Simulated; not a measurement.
Input:

```
BaTiO3
1.0
    5.48085     0.00000     0.00000
    2.74042     4.74655     0.00000
    2.74042    -1.58218     2.29205
Ba Ti O
1 1 3
Direct
  0.00000   0.00000   0.00000
  0.00000   0.50000   0.50000
  0.50000   0.00000   0.00000
  0.00000   0.50000   0.00000
  0.50000   0.50000   0.00000
```

No spin polarisation.

Calculations: plane-wave PAW DFT at the LDA level (unnamed code 420 eV), without spin-orbit coupling. Γ-centred 8×8×8 mesh, Fermi–Dirac width 0.05 eV.

Q: What is the computed pressure (mean of the normal stresses, compression positive)?

A: 4.40 GPa.

Q: Predict the gap character.

A: Direct at Γ.

Q: What band gap does the calculation give?

A: 1.79 eV.

The cells carry an imposed strain or load. Stability against distortions was not tested. All final runs are without spin polarisation. The cell was made from BaTiO₃ in the cubic perovskite structure (space group Pm-3m, No. 221) by this change: biaxial strain −1.50 %, plane normal [111], relaxed out of plane. Many cubic perovskites are stable only at high temperature; tilts and polar distortions were not tested. This is not the structure that BaTiO3 has at room temperature and ambient pressure.
